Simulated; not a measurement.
**Energy of HfGe2 (space group No. 225) less that of HfGe2 (space group No. 63), by level of theory**

No measured value is used here. The No. 225 cell is a hypothetical fluorite-type structure; the No. 63 cell has the C49 (ZrSi2-type) structure.

Question: Put these levels in order of the energy of HfGe2 (space group No. 225) less that of HfGe2 (space group No. 63) that they give for HfGe2, smallest first: PBE, PBE-D3(BJ), PBEsol.

Answer: PBE (585 meV/atom), PBEsol (658 meV/atom), PBE-D3(BJ) (667 meV/atom)

Density-functional levels without +SOC have no spin–orbit coupling. Each level is taken at its own relaxed cell. The program's density-functional and Hartree–Fock values are scalar-relativistic unless marked +SOC, with PAW data made under PBE.
